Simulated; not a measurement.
# Point defect O interstitial started as a split pair with O in monoclinic ZrO2

The numbers are results of PBE, PAW (plane waves to 420 eV), not measurements. Cell: 96 sites, 2×2×2; final energies on a 2×2×2 shifted mesh. Site at the start: split with O(1,3-fold). Energies of charged states are corrected for periodic images (point charge plus alignment at distant sites). Dielectric constants: PBE linear response of the host. These values are not converged in cell size to better than tenths of an eV.  Spin–orbit coupling is left out. Each state is the lowest found from its start.

Formation energies E_f are given with the Fermi level at the valence-band maximum. Chemical conditions: O-rich (Δμ(O) = 0.00 eV; only phases computed here count, gases as isolated molecules at 0 K); Zr-rich (Δμ(O) = -5.13 eV; only phases computed here count, gases as isolated molecules at 0 K). Reference phases: O: O2 molecule in a box.

The name describes the start; the neighbours show where the added atom ended.

| charge | moment (μB) | point group | largest move off a lattice site, split pair left out (Å) | neighbours of the added atom at the end (Å) | image correction with alignment (eV) | E_f, O-rich (eV) | E_f, Zr-rich (eV) | above the lowest spin state (eV) |
|---|---|---|---|---|---|---|---|---|
| +1 | 1.0 | C1 | 0.27 | O 1.40, Zr 2.18, O 2.29, O 2.36 | 0.14 | 1.26 | 6.39 | 0.00 |
| 0 | not spin-polarised | C1 | 0.19 | O 1.48, Zr 2.20, Zr 2.31, Zr 2.38 | 0.00 | 1.53 | 6.67 | 0.00 |
| 0 | 0.0 | C1 | 0.19 | O 1.48, Zr 2.20, Zr 2.31, Zr 2.38 | 0.00 | 1.53 | 6.67 | 0.00 |
| −1 | 1.0 | C1 | 0.31 | O 1.99, Zr 2.15, Zr 2.23, Zr 2.42 | -0.02 | 3.36 | 8.49 | 0.00 |
| −2 | not spin-polarised | C1 | 0.49 | Zr 2.08, Zr 2.13, Zr 2.19, O 2.37, O 2.41 | 0.07 | 4.29 | 9.42 | 0.00 |

Point groups are those of the whole cell at tolerances of 0.03 and 0.1 Å ("near" where only the looser one holds); none is given for unsettled states.

Starting moments that weren't kept: charge 0 began with 2 μB and ended with 0.0.

Transition levels above the valence-band maximum: ε(+1/0) = 0.28 eV; ε(0/−1) = 1.83 eV; ε(−1/−2) = 0.92 eV. On the lower envelope of the bound states, inside the gap: (+1/0) at 0.28 eV; (0/−2) at 1.38 eV; the others aren't thermodynamic.

Flagged in the runs: a host whose relaxation on this sampling wasn't shown to rest, a strain field that reaches the edge of the cell.
